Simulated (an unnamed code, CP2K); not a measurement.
A CP2K input for a self-consistent single point of CaCo₂Ge₂ (I4/mmm, 5 atoms in the cell) (DFT PBEsol, GPW, DZVP-MOLOPT-SR-GTH basis, GTH-PBE potentials (GTH_POTENTIALS)):

```
&GLOBAL
  PROJECT scf
  RUN_TYPE ENERGY_FORCE
  PRINT_LEVEL MEDIUM
&END GLOBAL
&FORCE_EVAL
  METHOD Quickstep
  STRESS_TENSOR ANALYTICAL
  &DFT
    BASIS_SET_FILE_NAME BASIS_MOLOPT
    POTENTIAL_FILE_NAME GTH_POTENTIALS
    &QS
      METHOD GPW
      EPS_DEFAULT 1E-10
    &END QS
    &MGRID
      CUTOFF 600
      REL_CUTOFF 60
      NGRIDS 5
    &END MGRID
    &SCF
      SCF_GUESS ATOMIC
      EPS_SCF 1E-6
      MAX_SCF 100
      ADDED_MOS 9
      &DIAGONALIZATION
        ALGORITHM STANDARD
      &END DIAGONALIZATION
      &MIXING
        METHOD BROYDEN_MIXING
        ALPHA 0.3
        NBUFFER 10
        BETA 1.5
      &END MIXING
      &SMEAR ON
        METHOD FERMI_DIRAC
        ELECTRONIC_TEMPERATURE [K] 580.23
      &END SMEAR
    &END SCF
    &KPOINTS
      SCHEME MONKHORST-PACK 7 7 7
    &END KPOINTS
    &XC
      &XC_FUNCTIONAL
        &PBE
          PARAMETRIZATION PBESOL
        &END PBE
      &END XC_FUNCTIONAL
    &END XC
    &PRINT
      &MO
        EIGENVALUES T
        OCCUPATION_NUMBERS T
        NDIGITS 8
        FILENAME mo
        &EACH
          QS_SCF 0
        &END EACH
        ADD_LAST NUMERIC
      &END MO
      &MULLIKEN ON
      &END MULLIKEN
    &END PRINT
  &END DFT
  &SUBSYS
    &CELL
      A 5.94720500 0.00000000 0.00000000
      B 3.24453500 4.98419900 0.00000000
      C -4.59587000 -2.49209900 2.83490100
      PERIODIC XYZ
    &END CELL
    &COORD
      Ca       0.00000000     0.00000000     0.00000000
      Co       1.62226750     2.49209975     1.41745050
      Co       2.97360250     0.00000025     1.41745050
      Ge       3.37428775     1.82969945     0.00000000
      Ge       5.81745225     3.15449955     0.00000000
    &END COORD
    &KIND Ca
      BASIS_SET DZVP-MOLOPT-SR-GTH-q10
      POTENTIAL GTH-PBE-q10
    &END KIND
    &KIND Co
      BASIS_SET DZVP-MOLOPT-SR-GTH-q17
      POTENTIAL GTH-PBE-q17
    &END KIND
    &KIND Ge
      BASIS_SET DZVP-MOLOPT-SR-GTH-q4
      POTENTIAL GTH-PBE-q4
    &END KIND
  &END SUBSYS
  &PRINT
    &FORCES ON
    &END FORCES
    &STRESS_TENSOR ON
    &END STRESS_TENSOR
  &END PRINT
&END FORCE_EVAL
```

Problem. Write the same calculation as an input for the unnamed code.

Solution. This is the input that was run; spellings and numerical settings could be chosen otherwise.

Unnamed-code input:
```yaml
crystal:
  lattice:
    - [-2.00457800, 2.00457800, 5.22805700]
    - [2.00457800, -2.00457800, 5.22805700]
    - [2.00457800, 2.00457800, -5.22805700]
  atoms:
    - { symbol: Ca, position: [0.00000000, 0.00000000, 0.00000000] }
    - { symbol: Co, position: [0.25000000, 0.75000000, 0.50000000] }
    - { symbol: Co, position: [0.75000000, 0.25000000, 0.50000000] }
    - { symbol: Ge, position: [0.36710000, 0.36710000, 0.00000000] }
    - { symbol: Ge, position: [0.63290000, 0.63290000, 0.00000000] }
basis:
  ecutwfc: 30.9 Ry
kpoints:
  mp_grid: { grid: [7, 7, 7] }
hamiltonian:
  xc: pbesol
  pseudopotentials: { paw: { folder: ./paw }, kind: paw }
scf:
  occupations: { method: fermi_dirac, width: 0.0037 Ry }
output:
  forces: true
  eigenvalues: true
  stress: true
```

Basis settings and potentials, where a program has them, do not carry over. This input uses DFT, PBEsol, plane waves, PAW files made with PBE. The width in Ry is rounded to four decimals.

The starting cell comes from a database of computed structures (which also holds hypothetical and non-ambient phases and stackings), without a prior relaxation at this level. Its lattice was rescaled by a random factor within 2.5 % of one.
